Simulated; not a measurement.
Starting structure for the (110) surface of germanium, C on one of 2 surface atoms, Cl on every dangling bond (bottom of the slab: built like the top, H on every dangling bond, free).

```xyz
18
Lattice="4.0729 0.0000 0.0000 0.0000 5.7600 0.0000 0.0000 0.0000 31.5000" Properties=species:S:1:pos:R:3 pbc="T T T"
Ge     0.0000     0.0000     9.3752
Ge     2.0365     4.3200     9.3752
Ge     2.0365     2.8800    11.4117
Ge     0.0000     1.4400    11.4117
Ge     0.0000     0.0000    13.4481
Ge     2.0365     4.3200    13.4481
Ge     2.0365     2.8800    15.4846
Ge     0.0000     1.4400    15.4846
Ge     0.0000     0.0000    17.5211
Ge     2.0365     4.3200    17.5211
Ge     2.0365     2.8800    19.5575
Ge     0.0000     1.4400    19.5575
C      0.0000     0.0000    21.5940
Ge     2.0365     4.3200    21.5940
H      0.0000     0.9064     8.0933
H      2.0365     3.4136     8.0933
Cl     0.0000     1.0277    23.0474
Cl     2.0365     3.0383    23.4067
```

All values below come from PBE (plane waves to 420 eV, PAW).

Slab: 18 atoms, 15.3 Å thick at the start with caps and adatoms; k 7x5x1, smearing 0.025 eV, dipole-corrected; 2 atoms held, the rest relaxed; start symmetry kept, larger cells not searched; no spin (no spin-polarised run to compare), no spin-orbit, no U. Held atoms (counted from 1): 7, 8.

Problem. Which atoms move most when this structure relaxes, how far, and what energy is gained?

Solution. the energy falls by 1.63 eV; C, which starts on a germanium site at the Ge–Ge bond length, sinks towards the Ge atom below it and shortens that bond. In PBE it lies 0.24 eV a 1x1 cell over the lowest computed structure of the same composition (C on one of 2 atoms under the surface, Cl on every dangling bond). Moves over a fifth of the largest (Å, atoms counted from 1):

| atom | Δx | Δy | Δz |
|---|---|---|---|
| Cl18 | 0.00 | 1.17 | -0.08 |
| Ge14 | 0.00 | 0.54 | -0.35 |
| C13 | 0.00 | 0.18 | -0.42 |
| Cl17 | 0.00 | 0.16 | -0.41 |

Path of the relaxation:

| step | E − E_final (eV) | largest force component (eV/Å) |
|---|---|---|
| 1 | 1.630 | 1.965 |
| 2 | 0.669 | 1.013 |
| 3 | 0.317 | 0.657 |
| 4 | 0.140 | 0.399 |
| 6 | 0.015 | 0.128 |
| 7 | 0.001 | 0.053 |
| 8 | 0.001 | 0.055 |
| 9 | 0.000 | 0.024 |
